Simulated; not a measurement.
System: HfSi (Pnma, No. 62). Method: PBE (plane waves, PAW).

Run with plane-wave cutoff 500 eV, scalar-relativistic PAW data made under PBE.

Computed at the level's own relaxed cell.

Problem. Predict the equilibrium volume per atom.

Solution. 
- equilibrium volume per atom = 17.17 Å³/atom

Spin–orbit coupling is not included.

The computed numbers hold no vibrational or temperature effects.

Cost on a shared machine: about 3 core-minutes (a rough figure).
